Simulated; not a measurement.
Start of a relaxation of In2O3 (kappa-alumina start, 40-atom cell), prepared with a machine-learned potential:

```
CELL_PARAMETERS angstrom
      5.67250     0.00000     0.00000
      0.00000     9.65239     0.00000
      0.00000     0.00000    10.32351
ATOMIC_POSITIONS crystal
  In 0.68586 0.14598 0.20595
  In 0.31414 0.85402 0.70595
  In 0.81414 0.64598 0.70595
  In 0.18586 0.35402 0.20595
  In 0.68751 0.83678 0.01738
  In 0.31249 0.16322 0.51738
  In 0.81249 0.33678 0.51738
  In 0.18751 0.66322 0.01738
  In 0.17844 0.02772 0.00621
  In 0.82156 0.97228 0.50621
  In 0.32156 0.52772 0.50621
  In 0.67844 0.47228 0.00621
  In 0.69282 0.15224 0.79475
  In 0.30718 0.84776 0.29475
  In 0.80718 0.65224 0.29475
  In 0.19282 0.34776 0.79475
  O  0.97549 0.51605 0.14184
  O  0.02451 0.48394 0.64184
  O  0.52451 0.01606 0.64184
  O  0.47549 0.98394 0.14184
  O  0.34702 0.84220 0.90789
  O  0.65298 0.15780 0.40789
  O  0.15298 0.34220 0.40789
  O  0.84702 0.65780 0.90789
  O  0.03345 0.82820 0.13331
  O  0.96655 0.17180 0.63331
  O  0.46655 0.32820 0.63331
  O  0.53345 0.67180 0.13331
  O  0.47031 0.66884 0.64761
  O  0.52969 0.33116 0.14761
  O  0.02969 0.16884 0.14761
  O  0.97031 0.83116 0.64761
  O  0.35085 0.16840 0.87775
  O  0.64916 0.83160 0.37775
  O  0.14915 0.66840 0.37775
  O  0.85085 0.33160 0.87775
  O  0.65051 0.49798 0.41341
  O  0.34949 0.50202 0.91341
  O  0.84949 0.99798 0.91341
  O  0.15051 0.00202 0.41341
```

All values below come from PBE (plane waves to 420 eV, PAW). Scalar-relativistic, without spin–orbit coupling. Its k-point mesh 5×3×3, Fermi–Dirac width 0.01 eV.

Held fixed: nothing of the cell; free forces relaxed under 0.03 eV/Å.

### Question
What does it relax into, and how much energy is released?

### Answer
The energy falls by 0.045 eV, and the end has space group Pna2_1, which the start had and the run cannot lower.

```
CELL_PARAMETERS angstrom
      5.67095     0.00000     0.00000
      0.00000     9.62887     0.00000
      0.00000     0.00000    10.28688
ATOMIC_POSITIONS crystal
  In 0.68914 0.14564 0.20502
  In 0.31086 0.85436 0.70502
  In 0.81086 0.64564 0.70502
  In 0.18914 0.35436 0.20502
  In 0.68760 0.83703 0.01594
  In 0.31240 0.16297 0.51594
  In 0.81240 0.33703 0.51594
  In 0.18760 0.66297 0.01594
  In 0.18061 0.02987 0.00612
  In 0.81939 0.97013 0.50612
  In 0.31939 0.52987 0.50612
  In 0.68061 0.47013 0.00612
  In 0.69102 0.15176 0.79305
  In 0.30898 0.84824 0.29305
  In 0.80898 0.65176 0.29305
  In 0.19102 0.34824 0.79305
  O  0.97613 0.51628 0.14105
  O  0.02387 0.48372 0.64105
  O  0.52387 0.01628 0.64105
  O  0.47613 0.98372 0.14105
  O  0.34541 0.84214 0.90808
  O  0.65459 0.15786 0.40808
  O  0.15459 0.34214 0.40808
  O  0.84541 0.65786 0.90808
  O  0.02969 0.82692 0.13358
  O  0.97031 0.17308 0.63358
  O  0.47031 0.32692 0.63358
  O  0.52969 0.67308 0.13358
  O  0.46605 0.66778 0.64961
  O  0.53395 0.33222 0.14961
  O  0.03395 0.16778 0.14961
  O  0.96605 0.83222 0.64961
  O  0.34872 0.16909 0.87668
  O  0.65128 0.83091 0.37668
  O  0.15128 0.66909 0.37668
  O  0.84872 0.33091 0.87668
  O  0.65273 0.50210 0.41697
  O  0.34727 0.49790 0.91697
  O  0.84727 0.00210 0.91697
  O  0.15273 0.99790 0.41697
```
